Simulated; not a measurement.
RbCl: pressure −2 GPa

Start from RbCl in the rock salt structure (space group Fm-3m, No. 225; a = 6.614 Å).

Perturbation: a negative pressure, −2 GPa.

Level of theory: r2SCAN, spin-orbit coupling left out. Settings: 9×9×9 k-points, 0.05 eV Fermi–Dirac smearing.

```tsv
quantity	base	changed	shift
volume per atom	36.16 Å³	44.00 Å³	+7.84 Å³
density	2.78 g/cm³	2.28 g/cm³	-0.495 g/cm³
lattice parameter a	661.4 pm	706.1 pm	+44.7 pm
shortest interatomic distance	330.7 pm	353.0 pm	+22.3 pm
enthalpy H = E + PV relative to the base's energy	–	-0.49 eV/atom	–
band gap	5.55 eV	5.00 eV	-0.556 eV
gap character	direct at Γ	direct at Γ	–
electron mass	0.43 mₑ (at Γ)	0.47 mₑ (at Γ)	–
```

Final structure:

```yaml
crystal:
  lattice:
    - [0.00000, 3.53042, 3.53042]
    - [3.53042, 0.00000, 3.53042]
    - [3.53042, 3.53042, 0.00000]
  atoms:
    - { symbol: Cl, position: [0.00000, 0.00000, 0.00000] }
    - { symbol: Rb, position: [0.50000, 0.50000, 0.50000] }
```

Cost of the whole job for the changed cell (relaxation, final SCF and bands): around 30 core-seconds (rough).

Load acts through the strain it causes; cell and atoms are relaxed under it. Effective masses come from finite differences of ±0.01 Å⁻¹. Stability against distortions was not tested.
